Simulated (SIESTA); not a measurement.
# SIESTA run on GaSb (F-43m, 2 atoms in the cell): self-consistent single point

Computed with GGA PBE, numerical atomic orbitals DZP, PseudoDojo PBE standard norm-conserving potentials (rewritten from UPF to PSML) (SIESTA).

This input was run:

```
# files in the folder: Ga.psml Sb.psml (PseudoDojo PBE standard)
SystemName  GaSb
SystemLabel GaSb

NumberOfAtoms                2
NumberOfSpecies              2
%block ChemicalSpeciesLabel
  1 31 Ga
  2 51 Sb
%endblock ChemicalSpeciesLabel
LatticeConstant              4.313351 Ang
%block LatticeVectors
     0.000000000    0.707106841    0.707106841
     0.707106841    0.000000000    0.707106841
     0.707106841    0.707106841    0.000000000
%endblock LatticeVectors
AtomicCoordinatesFormat      Ang
%block AtomicCoordinatesAndAtomicSpecies
     0.000000000    0.000000000    0.000000000  1
     1.525000000    1.525000000    1.525000000  2
%endblock AtomicCoordinatesAndAtomicSpecies

XC.functional                GGA
XC.authors                   PBE
PAO.BasisSize                DZP
PAO.EnergyShift              0.01 Ry
MeshCutoff                   300 Ry
%block kgrid.MonkhorstPack
    8   0   0  0.0
    0   8   0  0.0
    0   0   8  0.0
%endblock kgrid.MonkhorstPack
OccupationFunction           FD
ElectronicTemperature        116.05 K

MaxSCFIterations             150
SCF.Mixer.Method             Pulay
SCF.Mixer.Weight             0.25
SCF.Mixer.History            6
SCF.DM.Tolerance             1.0E-04
Diag.ParallelOverK           true
WriteForces                  true
```

Log, with long lists cut:

```
reinit: Reading from file input.fdf

reinit: System Name: GaSb
reinit: System Label: GaSb

coor:   Atomic-coordinates input format  =     Cartesian coordinates
coor:                                          (in Angstroms)

siesta: Atomic coordinates (Bohr) and species
siesta:      0.00000   0.00000   0.00000  1        1
siesta:      2.88183   2.88183   2.88183  2        2

siesta: System type = bulk

initatomlists: Number of atoms, orbitals, and projectors:      2    36    50

siesta: ******************** Simulation parameters ****************************
redata: Spin configuration                          = none
redata: Time-Reversal Symmetry                      = T
redata: Number of Atomic Species                    =        2
redata: Mesh Cutoff                                 =   300.0000 Ry
redata: Net charge of the system                    =     0.0000 |e|
redata: Min. number of SCF Iter                     =        0
redata: Max. number of SCF Iter                     =      150
redata: SCF convergence failure will abort job
redata: SCF mix quantity                            = Hamiltonian
redata: Mix DM or H after convergence               =   F
redata: Recompute H after scf cycle                 =   F
redata: Mix DM in first SCF step                    =   T
redata: No kicks to SCF
redata: DM Mixing Weight for Kicks                  =     0.5000
redata: Require Harris convergence for SCF          =   F
redata: Harris energy tolerance for SCF             =     0.000100 eV
redata: Require DM convergence for SCF              =   T
redata: DM tolerance for SCF                        =     0.000100
redata: Require EDM convergence for SCF             =   F
redata: EDM tolerance for SCF                       =     0.001000 eV
redata: Require H convergence for SCF               =   T
redata: Hamiltonian tolerance for SCF               =     0.001000 eV
redata: Require (free) Energy convergence for SCF   =   F
redata: (free) Energy tolerance for SCF             =     0.000100 eV
redata: Using DFT-D3 dispersion                     =   F
redata: Using Saved Data (generic)                  =   F
redata: Method of Calculation                       = Diagonalization
redata: Electronic Temperature                      =   116.0500 K
redata: Number of TDED substeps                     =        3
redata: Dynamics option                             = Single-point calculation
redata: Save all siesta data in one NC              =   F
redata: ***********************************************************************

%block SCF.Mixers
  Pulay
%endblock SCF.Mixers

%block SCF.Mixer.Pulay
  # Mixing method
  method pulay
  variant stable

  # Mixing options
  weight 0.2500
  weight.linear 0.2500
  history 6
%endblock SCF.Mixer.Pulay

DM_history_depth set to one: no extrapolation allowed by default for geometry relaxation
Size of DM history Fstack: 1
Total number of electrons:    28.000000
Total ionic charge:    28.000000

* ProcessorY, Blocksize:    1  37

* Orbital distribution balance (max,min):    36    36

k-point displ. along   1 input, could be:     0.00    0.50
k-point displ. along   2 input, could be:     0.00    0.50
k-point displ. along   3 input, could be:     0.00    0.50
 Kpoints in:          320 . Kpoints trimmed:          296

siesta: k-grid: Number of k-points = 296
siesta: k-points from Monkhorst-Pack grid
siesta: k-cutoff (effective) =    17.253 Ang
siesta: k-point supercell and displacements
siesta: k-grid:     8     0     0      0.000
siesta: k-grid:     0     8     0      0.000
siesta: k-grid:     0     0     8      0.000

diag: Algorithm                                     = D&C
diag: Parallel over k                               =   F
diag: Use parallel 2D distribution                  =   F
diag: Parallel block-size                           = 37
diag: Parallel distribution                         =     1 x     1
diag: Used triangular part                          = Lower
diag: Absolute tolerance                            =  0.100E-15
diag: Orthogonalization factor                      =  0.100E-05
diag: Memory factor                                 =  1.0000

superc: Internal auxiliary supercell:     5 x     5 x     5  =     125
superc: Number of atoms, orbitals, and projectors:    250   4500   6250

                        Single-point calculation

superc: Internal auxiliary supercell:     5 x     5 x     5  =     125
superc: Number of atoms, orbitals, and projectors:    250   4500   6250

outcell: Unit cell vectors (Ang):
        0.000000    3.050000    3.050000
        3.050000    0.000000    3.050000
        3.050000    3.050000    0.000000

outcell: Cell vector modules (Ang)   :    4.313351    4.313351    4.313351
outcell: Cell angles (23,13,12) (deg):     60.0000     60.0000     60.0000
outcell: Cell volume (Ang**3)        :     56.7452
new_DM -- step:     1
Initializing Density Matrix...

Attempting to read DM from file... Failed...
DM filled with atomic data:

InitMesh: MESH = 40 x 40 x 40 = 64000
InitMesh: Mesh cutoff (required, used) =   300.000   356.520 Ry

stepf: Fermi-Dirac step function

        iscf     Eharris(eV)        E_KS(eV)     FreeEng(eV)     dDmax    Ef(eV) dHmax(eV)
   scf:    1    -4553.876464    -4553.463691    -4553.463691  1.138043 -3.192665  2.883276
   scf:    2    -4553.617305    -4553.542797    -4553.542797  0.051960 -3.334728  1.849484
   scf:    3    -4553.644817    -4553.600630    -4553.600637  0.088425 -3.590913  0.134361
   scf:    4    -4553.601449    -4553.601119    -4553.601125  0.005126 -3.585130  0.029418
   scf:    5    -4553.601034    -4553.601090    -4553.601093  0.005548 -3.555233  0.066898
   scf:    6    -4553.601201    -4553.601153    -4553.601157  0.002623 -3.562922  0.004254
   scf:    7    -4553.601153    -4553.601153    -4553.601158  0.000163 -3.563569  0.000653
   scf:    8    -4553.601153    -4553.601153    -4553.601158  0.000024 -3.563481  0.000197

SCF Convergence by DM+H criterion
max |DM_out - DM_in|         :     0.0000240550
max |H_out - H_in|      (eV) :     0.0001974882
SCF cycle converged after 8 iterations

Using DM_out to compute the final energy and forces

siesta: E_KS(eV) =            -4553.6012

siesta: E_KS - E_eggbox =     -4553.6012

siesta: Atomic forces (eV/Ang):
     1    0.000445    0.000445    0.000445
     2   -0.000445   -0.000445   -0.000445
   Tot    0.000000    0.000000    0.000000
   Max    0.000445
   Res    0.000445    sqrt( Sum f_i^2 / 3N )
   Max    0.000445    constrained

Stress tensor Voigt[x,y,z,yz,xz,xy] (kbar):      -33.58      -33.58      -33.58       -0.65       -0.65       -0.65
(Free)E + p*V (eV/cell)    -4552.4118
Target enthalpy (eV/cell)    -4553.6012

siesta: Program's energy decomposition (eV):
siesta: Ebs     =      -580.123534
siesta: Eions   =      4465.245654
siesta: Ena     =       277.777575
siesta: Ekin    =      3152.910916
siesta: Enl     =     -2337.805497
siesta: Eso     =         0.000000
siesta: Edftu   =         0.000000
siesta: DEna    =         5.754747
siesta: DUscf   =         0.458278
siesta: DUext   =         0.000000
siesta: Ex      =     -1122.249280
siesta: Ec      =       -65.202239
siesta: Exc     =     -1187.451519
siesta: Eharris =     -4553.601153
siesta: Etot    =     -4553.601153
siesta: FreeEng =     -4553.601158

siesta: Stress tensor (static) (eV/Ang**3):
siesta:    -0.020959   -0.000409   -0.000409
siesta:    -0.000409   -0.020959   -0.000409
siesta:    -0.000409   -0.000409   -0.020959

siesta: Cell volume =         56.745250 Ang**3

siesta: Pressure (static):
siesta:                Solid            Molecule  Units
siesta:           0.00022827          0.00022840  Ry/Bohr**3
siesta:           0.02095910          0.02097106  eV/Ang**3
siesta:          33.58017263         33.59934956  kBar
```

The run converged in 8 iterations.

The starting cell has typed, rounded lattice constants, without a prior relaxation at this level. Values carry the incompleteness of an atom-centred basis. With a pressure of about 3 GPa the cell is away from its equilibrium volume at this level.
